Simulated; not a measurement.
## A computed series for CdS: alloy series

The reference is CdS in the wurtzite structure (space group P6_3mc, No. 186; a = 4.196 Å, c = 6.830 Å).

The other end (x = 1) is ZnS in the wurtzite structure (space group P6_3mc, No. 186): 20.18 Å³/atom, gap 2.08 eV.

Zn replaces a fraction x of Cd; each row is one arrangement (x, atoms in the cell, starting space group or random), fully relaxed.

Level of theory: PBE (plane waves to 420 eV, PAW, no spin-orbit coupling).

```csv
case,density,mixing energy,band gap
base,4.61 g/cm³,–,1.11 eV
"x(Zn) = 0.333, 12 atoms, R3",4.47 g/cm³,?,?
"x(Zn) = 0.333, 12 atoms, Cm",4.46 g/cm³,+21 meV/atom,1.25 eV
"x(Zn) = 0.5, 12 atoms, Cm (arrangement B)",4.37 g/cm³,+23 meV/atom,1.40 eV
"x(Zn) = 0.5, 12 atoms, Cm (arrangement A)",4.37 g/cm³,+21 meV/atom,1.39 eV
"x(Zn) = 0.667, 12 atoms, Cm",4.26 g/cm³,+23 meV/atom,1.53 eV
"x(Zn) = 0.75, 8 atoms, P3m1",4.21 g/cm³,+23 meV/atom,1.53 eV
"x(Zn) = 0.833, 12 atoms, R3",4.15 g/cm³,+9 meV/atom,1.83 eV
```

### Question
Some entries are withheld; estimate them.

### Answer

- x(Zn) = 0.333, 12 atoms, R3, mixing energy: +18 meV/atom
- x(Zn) = 0.333, 12 atoms, R3, band gap: 1.27 eV

These are small ordered cells, not random alloys; other orderings at the same x differ. No phonon test of stability was made.

The program is a code for electronic structure.
